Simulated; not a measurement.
monolayer 1H WS2 under biaxial strain, atoms relaxed at each strain; no spin-orbit coupling. Depth of the valence edge below the vacuum level, read on the runs' k-meshes; the valley that forms the edge may change with strain.

Method: PBE (plane waves to 420 eV, PAW).

| run | strain (%) | valence edge below vacuum (eV) |
|---|---|---|
| -4 % | -4 | 5.55 |
| -2 % | -2 | ? |
| +0 % | 0 | 5.72 |
| +2 % | 2 | 5.60 |
| +4 % | 4 | 5.49 |
| +6 % | 6 | 5.40 |

Question: Fit a straight line y = a·x + b by least squares to the 5 complete rows (x: strain (%); y: valence edge below vacuum (eV)).

Answer: the means are x̄ = 1.60 and ȳ = 5.5520; Σ(x − x̄)² = 59.200 and Σ(x − x̄)(y − ȳ) = -1.0560, so a = -0.018 and b = ȳ − a·x̄ = 5.581. The largest residual is 0.139. That residual, at 0 %, shows that a straight line is a poor model here: the depth is larger at 0 % than at -4 % and falls steadily under tension, so the slope isn't the edge's shift per 1 % of strain.

Question: What does the line predict for the withheld row, -2 %, and what did the calculation give?

Answer: the line gives 5.62; the calculation gave 5.63, a miss of only 0.01. That is chance, since the same line misses the unstrained row by 0.139, and it doesn't show that the trend is linear.
